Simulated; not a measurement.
Start of a relaxation of blue-P on blue-P (facing atoms over hollows or bridges; blue-P a predicted or substrate-bound sheet, here free):

```xyz
4
Lattice="3.2539 0.0000 0.0000 -1.6269 2.8179 0.0000 0.0000 0.0000 23.8300" Properties=species:S:1:pos:R:3 pbc="T T T"
P      0.0000     1.8786     9.0000
P      1.6269     0.9393    10.2400
P      0.0000     0.0000    13.5900
P      0.0000     1.8786    14.8300
```

Level of theory: PBE (plane waves to 420 eV, PAW). Spin–orbit coupling is left out. Its k-point mesh 12×12×1, Fermi–Dirac width 0.01 eV. A dipole correction is on.

Without a dispersion term the force test is met over a range of spacings. Held fixed: the whole cell; free forces relaxed under 0.012 eV/Å.

### Question
What does it relax into, and how much energy is released?

### Answer
The energy falls by 0.061 eV, and the end has space group P-3m1, which the start had and the run cannot lower; the largest move of an atom within the cell is 0.800 Å (P4).

```xyz
4
Lattice="3.2539 0.0000 0.0000 -1.6269 2.8179 0.0000 0.0000 0.0000 23.8300" Properties=species:S:1:pos:R:3 pbc="T T T"
P      0.0000     1.8786     8.1996
P      1.6269     0.9393     9.4471
P      0.0000     0.0000    14.3829
P      0.0000     1.8786    15.6304
```
